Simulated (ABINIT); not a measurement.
Worked example: self-consistent single point of Rb₂S (Fm-3m, 3 atoms in the cell) in ABINIT

Method of the run: PBEsol, norm-conserving pseudopotentials (PseudoDojo nc-sr-04 PBEsol standard) (plane waves; ABINIT).

The input file:

```
# Rb2S, PseudoDojo nc-sr-04 PBEsol standard
pp_dirpath "./"
pseudos "Rb.upf, S.upf"
acell 5.4053561664 5.4053561664 5.4053561664 Angstrom
rprim
        -0.0000000000    0.7071067812    0.7071067812
         0.7071067812    0.0000000000    0.7071067812
         0.7071067812    0.7071067812    0.0000000000
natom 3
ntypat 2
znucl 37 16
typat 1 1 2
xred
         0.7500000000    0.7500000000    0.7500000000
         0.2500000000    0.2500000000    0.2500000000
         0.0000000000    0.0000000000    0.0000000000
ecut 707 eV
ixc -116133
occopt 3
tsmear 0.05 eV
nband 17
kptopt 1
ngkpt 5 5 5
nshiftk 1
shiftk 0 0 0
nstep 80
tolvrs 1.0e-11
prtwf 0
prtden 0
```

The program printed (abridged):

```
 Symmetries : space group Fm -3 m (#225); Bravais cF (face-center cubic)

 -outvars: echo values of preprocessed input variables --------
            acell      1.0214642805E+01  1.0214642805E+01  1.0214642805E+01 Bohr
             ecut      2.59817731E+01 Hartree
              ixc     -116133
         kptrlatt        5    0    0      0    5    0      0    0    5
          kptrlen      5.10732140E+01
            natom           3
            nband          17
            ngfft          48      48      48
             nkpt          10
            nstep          80
             nsym          48
           ntypat           2
           occopt           3
            rprim     -0.0000000000E+00  7.0710678120E-01  7.0710678120E-01
                       7.0710678120E-01  0.0000000000E+00  7.0710678120E-01
                       7.0710678120E-01  7.0710678120E-01  0.0000000000E+00
          spgroup         225
           tolvrs      1.00000000E-11
           tsmear      1.83746627E-03 Hartree
            typat      1  1  2
             xred      7.5000000000E-01  7.5000000000E-01  7.5000000000E-01
                       2.5000000000E-01  2.5000000000E-01  2.5000000000E-01
                       0.0000000000E+00  0.0000000000E+00  0.0000000000E+00
            znucl       37.00000   16.00000

== DATASET  1 ==================================================================

 Real(R)+Recip(G) space primitive vectors, cartesian coordinates (Bohr,Bohr^-1):
 R(1)=  0.0000000  7.2228432  7.2228432  G(1)= -0.0692248  0.0692248  0.0692248
 R(2)=  7.2228432  0.0000000  7.2228432  G(2)=  0.0692248 -0.0692248  0.0692248
 R(3)=  7.2228432  7.2228432  0.0000000  G(3)=  0.0692248  0.0692248 -0.0692248
 Unit cell volume ucvol=  7.5362371E+02 bohr^3
 Angles (23,13,12)=  6.00000000E+01  6.00000000E+01  6.00000000E+01 degrees

 getcut: wavevector=  0.0000  0.0000  0.0000  ngfft=  48  48  48
         ecut(hartree)=     25.982   => boxcut(ratio)=   2.04795

12 -116133 2 -1 2280                          pspcod,pspxc,lmax,lloc,mmax
     nproj     2     2     2

12 -116133 2 -1 1146                          pspcod,pspxc,lmax,lloc,mmax
     nproj     2     2     2

   1.86447427E+03                                ecore*ucvol(ha*bohr**3)

_setup2: Arith. and geom. avg. npw (full set) are    4765.720    4765.699

--- !BeginCycle
solver: {iscf: 7, nstep: 80, nline: 4, wfoptalg: 0, }
tolerances: {tolvrs: 1.00E-11, }
...

     iter   Etot(hartree)      deltaE(h)  residm     vres2
 ETOT  1  -65.115886182378    -6.512E+01 2.094E-02 6.623E+02
 ETOT  2  -65.207838697884    -9.195E-02 2.941E-03 5.520E+01
 ETOT  3  -65.218312846745    -1.047E-02 9.861E-04 4.423E+00
 ETOT  4  -65.218795100869    -4.823E-04 2.236E-04 1.572E-01
 ETOT  5  -65.218801988522    -6.888E-06 2.259E-04 4.551E-02
 ETOT  6  -65.218802991280    -1.003E-06 5.827E-05 7.615E-03
 ETOT  7  -65.218803185291    -1.940E-07 8.597E-05 6.199E-05
 ETOT  8  -65.218803188016    -2.725E-09 2.326E-05 7.926E-07
 ETOT  9  -65.218803188082    -6.585E-11 3.470E-05 8.665E-09
 ETOT 10  -65.218803188082    -7.105E-14 1.492E-05 9.160E-11
 ETOT 11  -65.218803188082    -1.421E-14 1.755E-05 9.150E-12

 At SCF step   11       vres2   =  9.15E-12 < tolvrs=  1.00E-11 =>converged.

 Cartesian components of stress tensor (hartree/bohr^3)
  sigma(1 1)= -6.94799149E-06  sigma(3 2)=  0.00000000E+00
  sigma(2 2)= -6.94799149E-06  sigma(3 1)=  0.00000000E+00
  sigma(3 3)= -6.94799149E-06  sigma(2 1)=  0.00000000E+00

 ----iterations are completed or convergence reached----

 reduced coordinates (array xred) for    3 atoms
       0.750000000000      0.750000000000      0.750000000000
       0.250000000000      0.250000000000      0.250000000000
       0.000000000000      0.000000000000      0.000000000000
 cartesian forces (eV/Angstrom) at end:
    1      0.00000000000000     0.00000000000000    -0.00000000000000
    2     -0.00000000000000    -0.00000000000000     0.00000000000000
    3     -0.00000000000000    -0.00000000000000     0.00000000000000
 frms,max,avg= 1.4814549E-27 2.7157396E-27   0.000E+00  0.000E+00  0.000E+00 e/A
 length scales= 10.214642805201 10.214642805201 10.214642805201 bohr
              =  5.405356166400  5.405356166400  5.405356166400 angstroms
 Fermi (or HOMO) energy (hartree) =   0.06504   Average Vxc (hartree)=  -0.28442
 Eigenvalues (hartree) for nkpt=  10  k points:
 kpt#   1, nband= 17, wtk=  0.00800, kpt=  0.0000  0.0000  0.0000 (reduced coord)
  -0.93469   -0.92957   -0.35748   -0.35748   -0.35748   -0.34157   -0.34157   -0.34157
  -0.33073    0.00867    0.00867    0.00867    0.09927    0.19519    0.19519    0.27405
   0.27405
      occupation numbers for kpt#   1
   2.00000    2.00000    2.00000    2.00000    2.00000    2.00000    2.00000    2.00000
   2.00000    2.00000    2.00000    2.00000    0.00000    0.00000    0.00000    0.00000
   0.00000
 prteigrs : prtvol=0 or 1, do not print more k-points.

--- !EnergyTerms
comment             : Components of total free energy in Hartree
kinetic             :  1.84061205292121E+01
hartree             :  1.19949767203144E+01
xc                  : -1.72160641673671E+01
Ewald energy        : -4.35270970716972E+01
psp_core            :  2.47401221488650E+00
local_psp           : -3.66008080281955E+01
non_local_psp       : -7.49943385224510E-01
internal            : -6.52188031880714E+01
'-kT*entropy'       : -1.04530902436888E-11
total_energy        : -6.52188031880819E+01
total_energy_eV     : -1.77469388844069E+03
band_energy         : -8.50947247503724E+00
...

-Cartesian components of stress tensor (GPa)         [Pressure=  2.0442E-01 GPa]
- sigma(1 1)= -2.04416933E-01  sigma(3 2)=  0.00000000E+00
- sigma(2 2)= -2.04416933E-01  sigma(3 1)=  0.00000000E+00
- sigma(3 3)= -2.04416933E-01  sigma(2 1)=  0.00000000E+00

 Calculation completed.
```

The run converged in 11 iterations.

The starting cell comes from a database of computed structures (which also holds hypothetical and non-ambient phases and stackings), without a prior relaxation at this level. Its lattice was rescaled by a random factor within 2.5 % of one.

Cost on one core of a shared machine: roughly 40 s.
